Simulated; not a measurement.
Sc under a change: uniaxial strain ε_xx = −3.00 %

The parent structure is Sc in the hcp (Mg type) structure (space group P6_3/mmc, No. 194; a = 3.318 Å, c = 5.186 Å; relaxed with 0.1 eV smearing). Axes: x lies along a and z along c of the hexagonal cell.

The change: uniaxial strain ε_xx = −3.00 %, all other strain components held at zero, atoms relaxed at fixed cell.

The values are results of PBE (plane waves to 420 eV, PAW, scalar-relativistic without spin-orbit coupling), not measurements. k-mesh 20×20×11 (Γ-centred); smearing 0.1 eV (Fermi–Dirac).

The shortest interatomic distance shrinks by 0.022 Å (3.224 Å → 3.202 Å) and the energy increases by 7.2 meV/atom. The pressure (mean of the normal stresses, compression positive) goes from zero to 1.8 GPa and the band gap is still zero. The largest internal atomic displacement amounts to 0.019 Å and the stress (xx, yy, zz, yz, xz, xy; compression positive) comes out as (3.2, 1.2, 0.9, 0.0, 0.0, 0.0) GPa.

Final structure:

```
Sc
1.0
    3.21841     0.00000     0.00000
   -1.60920     2.87342     0.00000
    0.00000     0.00000     5.18600
Sc
2
Direct
  0.66338   0.32677   0.75000
  0.33662   0.67323   0.25000
```

Cost of the whole job for the changed cell (relaxation, final SCF and bands): around 50 core-seconds (rough).

Stability against distortions was not tested. The final runs are not spin-polarised.

The program is a code for electronic structure.
